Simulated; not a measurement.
**YTaN3, response to strain**

Consider a hypothetical crystal of YTaN₃, made by putting these elements on the sites of a known structure type (space group R3c, No. 161; weakly magnetic (sensitive to the mesh)).

```
YTaN3
1.0
    2.81621     1.62594     4.74003
   -2.81621     1.62594     4.74003
    0.00000    -3.25188     4.74003
Y Ta N
2 2 6
Direct
  0.72790   0.72790   0.72790
  0.22790   0.22790   0.22790
  0.49919   0.49919   0.49919
  0.99919   0.99919   0.99919
  0.66783   0.27420   0.84920
  0.84920   0.66783   0.27420
  0.27420   0.84920   0.66783
  0.34920   0.77420   0.16783
  0.77420   0.16783   0.34920
  0.16783   0.34920   0.77420
```

Cartesian axes are those of the cell as printed.

Strains are applied to the cell and any free atomic positions relax; under biaxial strain the out-of-plane vector relaxes too; under stress the whole cell relaxes.

Levels (PAW): PBE (420 eV, without spin-orbit coupling); PBEsol (420 eV, without spin-orbit coupling).

The base cell above is that of PBE; each level relaxes its own structures.

Notes on the quantities. energy relative to the base: free energy F.

```tsv
case	energy relative to the base, PBE	energy relative to the base, PBEsol
biaxial strain −1.38 %, plane normal [001], relaxed out of plane	+5.3 meV/atom	+4.9 meV/atom
isotropic strain −0.26 %	+0.5 meV/atom	+0.5 meV/atom
uniaxial stress, 5 GPa tension along z	+7.3 meV/atom	+7.4 meV/atom
strain tensor (xx, yy, zz, yz, xz, xy) = (+1.57, −0.94, +1.79, −0.08, −0.06, −1.35) %	+7.5 meV/atom	+7.4 meV/atom
```

The two levels differ by at most about 0.4 meV/atom. Near ties aside, they put the cases in the same order.

The magnetic state is the one reached from the starting moments; the lowest state's order can differ, and small cells can't hold many antiferromagnetic ones. Without a gap, meshes like the base's 10×10×10 leave anisotropic stresses uncertain by several tenths of a GPa, and small strain energies with them. Stability under load was not tested beyond the relaxation. Spin-polarised in the final run: PBE uniaxial stress, 5 GPa tension along z, PBE base, PBE biaxial strain −1.38 %, plane normal [001], relaxed out of plane, PBE strain tensor (xx, yy, zz, yz, xz, xy) = (+1.57, −0.94, +1.79, −0.08, −0.06, −1.35) % and PBE isotropic strain −0.26 %; the other runs are not.
